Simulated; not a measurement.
## From total energies to the order of phases: HfO2 with one Si

Cells of 16 cation and 32 anion sites of HfO2, atoms and cell relaxed at PBE from the phase named, static lattice at 0 K. Energies are per cation site over the monoclinic cell of the same make-up. Metal guests replace cations. These are ordered model cells; other placings weren't searched. The polar orthorhombic and tetragonal start left its phase on relaxing and isn't shown.

Plane-wave PAW runs of the program, PBE at 420 eV, r2SCAN at 500 eV on the PBE geometry, without spin–orbit coupling or a Hubbard term. No spin polarisation.

```json
[
 {"phase": "monoclinic", "total energy of the cell, PBE (eV)": "-254697.430", "volume (Å³)": "563.5", "highest filled to lowest empty level, PBE (eV)": "4.12", "space group at the end": "P1"},
 {"phase": "antipolar orthorhombic", "total energy of the cell, PBE (eV)": "-254695.558", "volume (Å³)": "541.6", "highest filled to lowest empty level, PBE (eV)": "4.06", "space group at the end": "P1"}
]
```

Task: Give each phase's energy per cation site against the monoclinic cell, and name the lowest of the phases shown.

Result: 
- antipolar orthorhombic: (-254695.558 − (-254697.430)) eV / 16 = +117 meV

The monoclinic cell is the lowest of those shown, at 0 K; surfaces, strain and heat, which films add, aren't in these numbers. On the same geometries r2SCAN gives +100 meV (antipolar orthorhombic).
